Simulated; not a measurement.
Consider this model of amorphous Si36O74 on silicon (001). Atoms 1 to 64 are the crystal's; the lateral cell is the crystal's, and c was relaxed.

```
O37Si50
1.0
   10.93973     0.00000     0.00000
    0.00000    10.93973     0.00000
    0.00000     0.00000    24.83318
Si O
100 74
Direct
  0.02692   0.96648   0.02085
  0.21825   0.26051   0.00299
  0.08252   0.43680   0.00780
  0.22533   0.75248   0.00639
  0.53505   0.98282   0.01962
  0.74837   0.26583   0.00687
  0.53233   0.47135   0.01313
  0.73322   0.78079   0.00622
  0.14088   0.11478   0.06519
  0.38001   0.35444   0.05708
  0.14260   0.60201   0.06487
  0.38219   0.85847   0.05882
  0.65747   0.11567   0.06767
  0.90236   0.36562   0.05509
  0.63881   0.62340   0.05964
  0.88073   0.85798   0.06797
  0.01018   0.23847   0.11719
  0.26590   0.98501   0.11658
  0.00752   0.72478   0.11693
  0.27130   0.48121   0.11889
  0.51200   0.23578   0.11382
  0.77124   0.98876   0.12529
  0.50989   0.73789   0.11732
  0.76794   0.49066   0.11099
  0.13715   0.36036   0.17234
  0.39227   0.10941   0.17008
  0.13403   0.85794   0.16880
  0.39343   0.60677   0.17445
  0.63596   0.36557   0.16753
  0.89411   0.11746   0.17781
  0.63659   0.86070   0.17463
  0.88471   0.60536   0.17181
  0.01843   0.98256   0.22891
  0.26059   0.22674   0.22453
  0.01118   0.48713   0.22665
  0.25935   0.73409   0.22413
  0.51283   0.99061   0.22718
  0.76065   0.24731   0.22644
  0.51323   0.47773   0.23051
  0.76146   0.72585   0.22744
  0.15494   0.09552   0.28498
  0.37051   0.35151   0.28296
  0.13030   0.61702   0.28128
  0.38503   0.85942   0.27745
  0.63457   0.12167   0.28028
  0.88844   0.36812   0.28287
  0.64726   0.59559   0.28486
  0.88801   0.85510   0.28012
  0.01636   0.22607   0.32787
  0.27752   0.96749   0.34531
  0.01789   0.74694   0.34037
  0.23201   0.47713   0.33679
  0.48922   0.21965   0.33822
  0.75492   0.98026   0.32860
  0.50014   0.71881   0.32577
  0.77217   0.48349   0.34755
  0.10106   0.35257   0.39284
  0.43743   0.05668   0.39658
  0.15145   0.84741   0.40393
  0.38566   0.58794   0.37851
  0.51463   0.35104   0.41200
  0.87103   0.11866   0.37486
  0.60599   0.92672   0.39232
  0.88006   0.63870   0.39258
  0.47885   0.46178   0.69993
  0.64335   0.71505   0.58300
  0.37725   0.65488   0.57627
  0.23523   0.04347   0.71307
  0.97246   0.56347   0.71630
  0.43652   0.89100   0.76310
  0.82068   0.80835   0.88709
  0.96184   0.15742   0.57985
  0.74441   0.29114   0.52149
  0.39327   0.02796   0.49482
  0.22218   0.16237   0.90914
  0.22869   0.53813   0.66210
  0.44707   0.09318   0.62134
  0.64096   0.38857   0.80196
  0.79527   0.77699   0.68654
  0.97181   0.44231   0.46386
  0.97061   0.99680   0.47798
  0.01022   0.93445   0.65620
  0.71641   0.32503   0.42074
  0.45538   0.43764   0.90039
  0.28799   0.26402   0.47921
  0.75754   0.81965   0.47495
  0.28636   0.75848   0.46998
  0.97576   0.04488   0.90984
  0.81302   0.26722   0.87681
  0.01605   0.68981   0.81807
  0.63698   0.99359   0.83883
  0.47757   0.14334   0.91736
  0.88617   0.38905   0.77369
  0.12628   0.37499   0.56530
  0.56585   0.46084   0.58840
  0.75805   0.19979   0.77577
  0.55268   0.73014   0.72858
  0.19682   0.57086   0.90993
  0.14962   0.24553   0.79474
  0.76121   0.05810   0.66173
  0.24525   0.35054   0.52852
  0.70107   0.74362   0.73584
  0.90499   0.09430   0.43859
  0.65944   0.92245   0.45495
  0.46423   0.74719   0.78293
  0.76854   0.16006   0.71101
  0.79838   0.75317   0.94791
  0.53332   0.39668   0.64566
  0.77292   0.25407   0.94112
  0.32832   0.45873   0.69750
  0.19773   0.26753   0.42771
  0.12241   0.62260   0.85897
  0.22847   0.17164   0.75188
  0.50271   0.51923   0.95148
  0.03514   0.31995   0.77782
  0.78527   0.73408   0.42276
  0.01019   0.06892   0.53239
  0.07066   0.25235   0.59322
  0.51167   0.97925   0.80348
  0.69111   0.86618   0.86331
  0.94823   0.04485   0.97437
  0.34974   0.09544   0.89094
  0.83785   0.23263   0.56400
  0.49611   0.74686   0.58237
  0.09620   0.48941   0.94484
  0.90164   0.67412   0.68536
  0.88216   0.88504   0.49607
  0.69199   0.21273   0.47257
  0.59706   0.09223   0.88570
  0.09315   0.00847   0.70399
  0.95690   0.58390   0.44619
  0.27847   0.12395   0.50067
  0.19186   0.25447   0.85580
  0.95840   0.54774   0.78351
  0.62682   0.88254   0.99028
  0.55770   0.78786   0.37966
  0.82413   0.38579   0.47486
  0.54874   0.44918   0.84972
  0.52361   0.60513   0.69712
  0.35966   0.88473   0.48496
  0.36145   0.65729   0.43607
  0.85976   0.91448   0.69264
  0.63735   0.36549   0.00852
  0.30158   0.65160   0.63351
  0.30047   0.94383   0.75335
  0.53463   0.39473   0.75189
  0.42317   0.31185   0.46222
  0.76797   0.22810   0.37651
  0.71723   0.78589   0.63045
  0.02357   0.43628   0.52553
  0.91925   0.92163   0.88513
  0.90163   0.43202   0.70696
  0.31407   0.06239   0.65753
  0.92586   0.07817   0.63386
  0.31365   0.48341   0.89020
  0.50489   0.86443   0.70374
  0.11693   0.57703   0.70116
  0.74018   0.05871   0.80166
  0.12432   0.05026   0.90332
  0.88203   0.69794   0.85417
  0.25268   0.68168   0.94858
  0.08793   0.94715   0.44575
  0.70177   0.74349   0.52473
  0.27698   0.69320   0.53037
  0.43951   0.51953   0.56332
  0.44896   0.03753   0.55762
  0.63317   0.36025   0.55085
  0.47857   0.08567   0.97746
  0.46336   0.29193   0.91843
  0.49494   0.49340   0.39587
  0.66526   0.57022   0.59486
  0.92743   0.16553   0.87738
  0.12156   0.86135   0.99474
  0.16521   0.46147   0.61398
```

These are PBE, scalar-relativistic without spin-orbit coupling (plane waves to 420 eV, PAW) values and carry that method's errors.

The film was packed at random, melted and quenched on the CHGNet potential while the crystal's atoms were held, annealed with the faces free, and all was then relaxed with DFT. O atoms were pushed apart under 1.9 Å during the dynamics, to hinder bonds among them. The hot cell started wider than the set density and was brought back towards it in steps. It is the lowest in DFT energy of 4 quenches. It is a model cell: composition and starting density were chosen by hand. No dispersion term was used.

Neighbours within Si-Si 2.60 Å, Si-O 2.12 Å, O-O 1.58 Å count as bonded. Two cations that share two anions don't count as bonded, nor two that share one unless they lie closer than Si-Si 2.38 Å.

Question: Which bonds join crystal and film, and how many per nm² of interface (two interfaces a cell)?

Answer: Si-O: 26 (10.9 per nm²), Si-Si: 6 (2.5 per nm²).

Question: Give the coordination and bond lengths of the film's atoms.

Answer: 
- Mean coordination of Si by anions = 3.50 (4 with 2, 10 with 3, 22 with 4); 10 close contacts or bonds to cations besides
- Mean coordination of O = 2.05 (70 with 2, 4 with 3)
- Mean Si-O bond = 1.661 Å (spread 0.077 Å)
- Mean Si-Si bond = 2.480 Å (spread 0.093 Å)
- Bond angle at Si = mean 108.7°, spread 12.1°
- Bond angle at O = mean 136.7°, spread 19.1°

Question: How many Si atoms have 0, 1, 2, 3 and 4 or more oxygen neighbours?

Answer: 0: 49, 1: 4, 2: 15, 3: 10, 4: 22.
